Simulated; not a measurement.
Formation energies of neutral defects against the elements (graphite for carbon, diatomic gases, S8), in fcc Cu (eV), each at one geometry relaxed with PBE and evaluated with PBE, r2SCAN. Details: 32-site cell; 6×6×6 shifted k-points; no spin–orbit coupling; no Hubbard U; energies good to tenths of an eV; the relaxation kept the symmetry of the starting site.

```json
[
 {"defect": "Al on the Cu site", "PBE": "-0.73", "r2SCAN": "-0.85"},
 {"defect": "Ru on the Cu site", "PBE": "0.99", "r2SCAN": "0.89"},
 {"defect": "Nb on the Cu site", "PBE": "1.17", "r2SCAN": "0.98"},
 {"defect": "W on the Cu site", "PBE": "2.04", "r2SCAN": "2.01"},
 {"defect": "Cu vacancy", "PBE": "1.11", "r2SCAN": "1.33"},
 {"defect": "Si on the Cu site", "PBE": "-0.27", "r2SCAN": "-0.29"},
 {"defect": "Ta on the Cu site", "PBE": "1.09", "r2SCAN": "0.91"},
 {"defect": "Ni on the Cu site", "PBE": "0.04", "r2SCAN": "0.15"},
 {"defect": "Mg on the Cu site", "PBE": "-0.10", "r2SCAN": "-0.17"}
]
```

PBE less r2SCAN: over the 9 rows with both numbers (drawn at random from the settled rows of this host; unsettled states are left out), mean 0.04 eV, median 0.08 eV, mean size 0.12 eV, from -0.22 to 0.19 eV.
